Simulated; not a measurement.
zinc blende AlN, (001) cell, strained to AlN +3.0% (AlN held in this type, which need not be the stable form; held in plane at the lattice of AlN strained by +3 %): strain +3.00 and +3.00 % in plane, -3.42 % along the normal after relaxing.

```yaml
crystal:
  lattice:
    - [3.20687, 0.00000, 0.00000]
    - [0.00000, 3.20687, 0.00000]
    - [0.00000, 0.00000, 4.25266]
  atoms:
    - { symbol: Al, position: [0.00000, 0.00000, 0.00000] }
    - { symbol: N, position: [0.50000, 0.00000, 0.25000] }
    - { symbol: Al, position: [0.50000, 0.50000, 0.50000] }
    - { symbol: N, position: [0.00000, 0.50000, 0.75000] }
```

Levels used, each named beside its values: PBE (plane waves to 420 eV, PAW); r2SCAN (plane waves to 500 eV, PAW); PBE with spin-orbit coupling (plane waves to 420 eV, PAW); HSE06 (plane waves to 420 eV, PAW); HSE06 with spin-orbit coupling (plane waves to 420 eV, PAW). Geometries and values that name no level are of the first. Values not marked SOC have no spin–orbit coupling; PBE gaps are too small against experiment. Its k-point mesh 10×10×7, Fermi–Dirac width 0.01 eV. HSE06 ran on meshes of its own (6×6×5, 5×5×4); its edges and gaps are taken over the mesh and over extra points off it, mostly where PBE has its edges.

All levels ran on one geometry.

| level | mesh | gap (eV) | valence edge over the mean potential (eV) | conduction edge (eV) |
|---|---|---|---|---|
| PBE | 10×10×7 | 2.99 | 3.44 | 6.43 |
| r2SCAN | 10×10×7 | 3.59 | 3.18 | 6.77 |
| HSE06 | 6×6×5 | ___ | ___ | ___ |
| PBE+SOC | 10×10×7 | 2.99 | 3.44 | 6.43 |
| HSE06+SOC | 5×5×4 | ___ | ___ | ___ |

Question: Complete the blanks.

Answer: 
- HSE06, gap (eV): 4.19
- HSE06, valence edge over the mean potential (eV): 2.52
- HSE06, conduction edge (eV): 6.71
- HSE06+SOC, gap (eV): 4.19
- HSE06+SOC, valence edge over the mean potential (eV): 2.52
- HSE06+SOC, conduction edge (eV): 6.71
